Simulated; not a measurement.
## Worked sum: formation energy of MgAl3N3O (Pm) from the elements

This concerns the formation energy of MgAl3N3O (Pm) from the elements. Reaction: Mg (hcp) + 3 Al (fcc) + 1/2 O2 (gas) + 3/2 N2 (gas) → MgAl3N3O (Pm). Negative: the products are lower in energy. The value is per atom of the solid.

MgAl3N3O (Pm), 8 atoms in the cell; this is a structure built by hand that this text hasn't matched to a measured one. Conventional cell: a = 5.0860 Å, b = 3.1725 Å, c = 5.5313 Å, α = γ = 90.00°, β = 90.10°.

The program with PAW potentials; structures come from PBE relaxations, nuclei static, no net charge. The program runs with its default PAW set. Other levels take these structures. The lattices are those relaxed with PBE, so at other levels the solids can be strained. A dispersion term (D3(BJ), or D4 for r2SCAN) was computed beside these levels and is taken off wherever the name lacks it.

Total energies of the cells in eV, at zero smearing width. They compare only within one column; the weights balance every element.

```tsv
cell	atoms	weight	r2SCAN
MgAl3N3O (Pm)	8	+2	-5282.09387
Mg (hcp)	2	−1	-3852.81142
Al (fcc)	1	−6	-540.40590
O2 (gas)	2	−1	-1131.96020
N2 (gas)	2	−3	-769.61785
```

r2SCAN: 2 × (-5282.09387) − (-3852.81142) − 6 × (-540.40590) − (-1131.96020) − 3 × (-769.61785) = -28.127 eV; dividing by 16 atoms gives -1.76 eV/atom.

What follows from the r2SCAN value: A formula unit of MgAl3N3O has 8 atoms, so it forms with -1.7579 × 8 = -14.063 eV, or -1356.9 kJ/mol at 96.485 kJ/mol per eV.
